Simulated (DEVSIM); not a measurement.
System: Ti/Ta2O5/n-Si capacitor, at 300 K.

```csv
layer (left to right),material,thickness (nm),Nd (cm⁻³)
1,Ta2O5,13.0,-
2,Si,11000,2.8e15
```

Metal gate on the left, work function 4.33 eV. Fixed charge at the semiconductor interface 0 cm⁻² (in units of +e); no interface traps.

The device is made up for the run: typed textbook-type constants, with dimensions and the other settings drawn at random. Values at 300 K.

| parameter | Ta2O5 | Si |
|---|---|---|
| gap (eV) | 4.4 | 1.124 |
| affinity (eV) | 3.3 | 4.05 |
| permittivity | 24 | 11.7 |
| Nc (cm⁻³) | - | 2.86e19 |
| Nv (cm⁻³) | - | 3.1e19 |

Model (solved in DEVSIM): 1D Poisson equation in equilibrium, Boltzmann statistics, complete ionisation; no quantum confinement or tunnelling. Metal contacts follow the ideal Schottky-Mott rule: no Fermi-level pinning, no interface dipoles.

Give the band bending (positive: bands bend down) and minority sheet density.


```
Vg (V)  ψs (V)  minority carriers (cm⁻²)
------  ------  ------------------------
-1.1    -0.876                    2.5e12
-0.8    -0.789                    3.7e11
-0.5    -0.528                     < 1e8
-0.2    -0.233                     < 1e8
0.1      0.052                     < 1e8
0.4      0.204                     < 1e8
```
